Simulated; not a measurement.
Element substitutions in Se

Base system: Se (space group P3_121, No. 152; a = 4.039 Å, c = 5.121 Å; made of chains).

Each row replaces one element on all its sites; cell and atoms are relaxed. Both substituted cells leave the chain structure on relaxing: Pb becomes fcc (Fm-3m) and Br simple cubic (Pm-3m).

Levels (PAW): PBEsol (420 eV, without spin-orbit coupling); r2SCAN (500 eV, scalar-relativistic without spin-orbit coupling).

Pressures by level, all at the geometries relaxed with PBEsol:

| case | PBEsol | r2SCAN |
|---|---|---|
| base | 0.0 GPa | 1.9 GPa |
| Se → Pb | 0.0 GPa | ? |
| Se → Br | 0.0 GPa | ? |

Problem. Some entries are withheld; estimate them.

Solution. 
- Se → Pb, r2SCAN: 1.8 GPa
- Se → Br, r2SCAN: 2.3 GPa

Single points use the geometry relaxed with PBEsol. Their cutoffs differ, which shifts pressures a little. Stability against distortions was not tested. As relaxed here, Br is a hypothetical phase, not in the database extracts checked. All final runs are without spin polarisation. No dispersion term is included in the PBEsol runs.
